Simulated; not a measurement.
Start of a relaxation of zinc blende BN, (110) cell, strained to C -2.0% (held in plane at the lattice of C strained by -2 %):

```xyz
4
Lattice="2.4750 0.0000 0.0000 0.0000 3.5001 0.0000 0.0000 0.0000 2.6330" Properties=species:S:1:pos:R:3 pbc="T T T"
B      0.0000     0.0000     0.0000
N      1.2375     0.8750     0.0000
B      1.2375     1.7501     1.3165
N      0.0000     2.6251     1.3165
```

Level of theory: PBE (plane waves to 420 eV, PAW). No spin–orbit coupling. Its k-point mesh 12×9×12, Fermi–Dirac width 0.01 eV.

Held fixed: cell quantities a, b, angles; free forces relaxed under 0.01 eV/Å.

Problem. What does it relax into, and how much energy is released?

Solution. The energy falls by 0.023 eV, and the end has space group Imm2, which the start had and the run cannot lower.

```xyz
4
Lattice="2.4750 0.0000 0.0000 0.0000 3.5001 0.0000 0.0000 0.0000 2.5857" Properties=species:S:1:pos:R:3 pbc="T T T"
B      0.0000    -0.0036     0.0000
N      1.2375     0.8786     0.0000
B      1.2375     1.7464     1.2929
N      0.0000     2.6287     1.2929
```
